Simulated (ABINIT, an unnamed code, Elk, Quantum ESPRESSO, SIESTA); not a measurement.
# Code comparison for MgSe (F-43m, 2 atoms in the cell)

Self-consistent single point.

```
MgSe
1.0
    0.00000     2.96893     2.96893
    2.96893     0.00000     2.96893
    2.96893     2.96893     0.00000
Mg Se
1 1
Cartesian
  0.00000   0.00000   0.00000
  1.48446   1.48446   1.48446
```

Shared settings, as the unnamed code writes them: kpoints.mp_grid.grid = 7 7 7; magnetization.spin_orbit = true; scf.occupations.method = fermi_dirac; scf.occupations.width = 0.02 eV. Potentials and cutoffs stand in the table.

| code | model | pressure (GPa) | gap on the mesh (eV) | cutoff |
|---|---|---|---|---|
| Elk | PBEsol, spin-orbit coupling in second variation, all-electron FP-LAPW, Elk's shipped species files, APW+lo basis with extra local orbitals | – | 2.340 | rgkmax 8 |
| ABINIT | PBEsol, spin-orbit coupling, PAW (JTH v2.0 PBE PAW, files made for PBE) | -0.08 | 2.400 | 544 eV |
| unnamed code | PBEsol with spin-orbit coupling, PAW files made with PBE | -0.03 | 2.391 | default |
| SIESTA | GGA PBEsol with spin-orbit coupling, numerical atomic orbitals DZP, PseudoDojo PBEsol fully relativistic norm-conserving potentials (rewritten from UPF to PSML) | – | 2.463 | grid 350 Ry |
| Quantum ESPRESSO | PBEsol, spin-orbit coupling, PseudoDojo fully relativistic norm-conserving (PBESOL) pseudopotentials | 0.02 | 2.385 | 90 Ry |

A dash marks a value that a program does not give, or that is left out as unsure.

Gaps are read on the mesh.

The spread over the programs that give each value: pressure within 0.10 GPa; gap on the mesh within 0.123 eV.

SIESTA uses small atom-centred bases, whose incompleteness enters pressures, forces and empty levels differently from a plane-wave cutoff. Elk treats all electrons, but the usual bases taken here (sphere radii, linearisation, local orbitals, empty states) were not tested for convergence, so the values are no reference for the others. The unnamed code's pressure is given at a fixed set of plane waves, as the other plane-wave codes print theirs.

The starting cell comes from a database of computed structures (which also holds hypothetical and non-ambient phases and stackings), without a prior relaxation at this level.

Left out of this page: FLEUR (failed or unconverged).

Keys are those of the unnamed code.
